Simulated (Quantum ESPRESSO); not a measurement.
Checking a run of Quantum ESPRESSO on Co4H (P-3m1, 5 atoms in the cell). The aim is a self-consistent single point with DFT, PBEsol, plane waves, PSlibrary PAW (PBE) pseudopotentials.

Input:

```fortran
&control
  calculation = 'scf'
  prefix = 'scf'
  outdir = './work'
  pseudo_dir = './'
  tprnfor = .true.
  tstress = .true.
/
&system
  ibrav = 4
  celldm(1) = 4.7568184412
  celldm(3) = 3.215477622675
  nat = 5
  ntyp = 2
  ecutwfc = 55
  ecutrho = 330
  occupations = 'smearing'
  smearing = 'fermi-dirac'
  degauss = 0.0073499
  nspin = 2
  starting_magnetization(1) = 0.333
  input_dft = 'pbesol'
/
&electrons
  conv_thr = 1e-10
  mixing_beta = 0.3
/
ATOMIC_SPECIES
Co    58.9332  Co.pbe-n-kjpaw_psl.1.0.0.UPF
H      1.0080  H.pbe-kjpaw_psl.1.0.0.UPF
ATOMIC_POSITIONS angstrom
Co    0.0000000000    1.4533060488    7.0082708400
Co    1.2585999577    0.7266530244    1.0857291600
Co    0.0000000000    1.4533060488    3.0498192000
Co    1.2585999577    0.7266530244    5.0441808000
H     0.0000000000    0.0000000000    0.0000000000
K_POINTS gamma
```

Log, with long lists cut:

```
     file Co.pbe-n-kjpaw_psl.1.0.0.UPF: wavefunction(s)  4S 3D renormalized
     file H.pbe-kjpaw_psl.1.0.0.UPF: wavefunction(s)  1S renormalized

     gamma-point specific algorithms are used
     G-vector sticks info
     --------------------
   [... lines left out ...]
     H                 1.00     1.00800     H ( 1.00)

     Starting magnetic structure
     atomic species   magnetization
     Co              0.333
     H               0.000

     12 Sym. Ops., with inversion, found

   Cartesian axes

     site n.     atom                  positions (alat units)
         1        Co     tau(   1) = (   0.0000000   0.5773503   2.7841535  )
         2        Co     tau(   2) = (   0.5000000   0.2886751   0.4313242  )
         3        Co     tau(   3) = (   0.0000000   0.5773503   1.2115920  )
         4        Co     tau(   4) = (   0.5000000   0.2886751   2.0038857  )
         5        H      tau(   5) = (   0.0000000   0.0000000   0.0000000  )

     number of k points=     1  Fermi-Dirac smearing, width (Ry)=  0.0073
                       cart. coord. in units 2pi/alat
        k(    1) = (   0.0000000   0.0000000   0.0000000), wk =   1.0000000

     Dense  grid:    15210 G-vectors     FFT dimensions: (  27,  27,  90)

     Smooth grid:     8293 G-vectors     FFT dimensions: (  24,  24,  75)

     Initial potential from superposition of free atoms

     starting charge      36.9989, renormalised to      37.0000
     Self-consistent Calculation

     iteration #  1     ecut=    55.00 Ry     beta= 0.30

     total energy              =    -640.58026719 Ry
     estimated scf accuracy    <       0.43991801 Ry

     total magnetization       =     9.00 Bohr mag/cell
     absolute magnetization    =     9.01 Bohr mag/cell

     iteration #  2     ecut=    55.00 Ry     beta= 0.30

     total energy              =    -640.08927200 Ry
     estimated scf accuracy    <      41.67159917 Ry

     total magnetization       =     6.89 Bohr mag/cell
     absolute magnetization    =     6.97 Bohr mag/cell

   [... lines left out ...]
     estimated scf accuracy    <          1.7E-10 Ry

     total magnetization       =     9.00 Bohr mag/cell
     absolute magnetization    =    10.08 Bohr mag/cell

     iteration # 53     ecut=    55.00 Ry     beta= 0.30

     Magnetic moment per site  (integrated on atomic sphere of radius R)
     atom   1 (R=0.297)  charge=  6.1090  magn=  2.0530
     atom   2 (R=0.297)  charge=  6.1090  magn=  2.0529
     atom   3 (R=0.297)  charge=  6.0333  magn=  2.3344
     atom   4 (R=0.297)  charge=  6.0333  magn=  2.3344
     atom   5 (R=0.297)  charge=  1.0872  magn= -0.0427
     End of self-consistent calculation

     the Fermi energy is    13.6965 ev

!    total energy              =    -640.81764209 Ry
     estimated scf accuracy    <          5.4E-11 Ry
     smearing contrib. (-TS)   =      -0.01680948 Ry
     internal energy E=F+TS    =    -640.80083261 Ry

     total magnetization       =     9.00 Bohr mag/cell
     absolute magnetization    =    10.08 Bohr mag/cell

     convergence has been achieved in  53 iterations

     Forces acting on atoms (cartesian axes, Ry/au):

     atom    1 type  1   force =    -0.00000000    0.00000000   -0.02136949
     atom    2 type  1   force =     0.00000000   -0.00000000    0.02136949
     atom    3 type  1   force =     0.00000000    0.00000000   -0.00154022
   [... lines left out ...]

     Total force =     0.030299     Total SCF correction =     0.000024

          total   stress  (Ry/bohr**3)                   (kbar)     P=        9.72
  -0.00385800  -0.00000000   0.00000000         -567.53       -0.00        0.00
  -0.00000000  -0.00385800   0.00000000           -0.00     -567.53        0.00
   0.00000000   0.00000000   0.00791414            0.00        0.00     1164.21

   JOB DONE.
```

Task: Is anything amiss in this input, and did it matter?

Result: The run is not sound. The fault is a single k-point for a small metallic cell. One k-point cannot sample the Fermi surface of a small cell. To fix it, use a converged k-point mesh. The run converged in 53 iterations without an error; against the sound input the free energy falls by 3.17 eV/atom, the pressure goes from -5.75 to 0.97 GPa, the largest force goes from 0.120 to 0.549 eV/Å and the size of the net moment goes from 1.18 to 1.80 μB/atom.

An input that runs soundly differs in these lines (not the only fix; some lines may just follow from the change or write a value another way):
```diff
-K_POINTS gamma
+K_POINTS automatic
+11 11 3  0 0 0
```

With that input, the run converged in 18 iterations: free energy E − TS -8702.8966 eV; Fermi level (on the code's own zero) 13.99 eV; pressure -5.75 GPa; largest force (vector length) 0.120 eV/Å; size of the cell's spin moment 5.92 μB (DFT, PBEsol, plane waves, PSlibrary PAW (PBE) pseudopotentials).

On the sound input: the starting cell comes from a database of computed structures (which also holds hypothetical and non-ambient phases and stackings), without a prior relaxation at this level. The magnetic order is the one reached from the typed start; others were not searched systematically. With a pressure of about -6 GPa the cell is away from its equilibrium volume at this level.
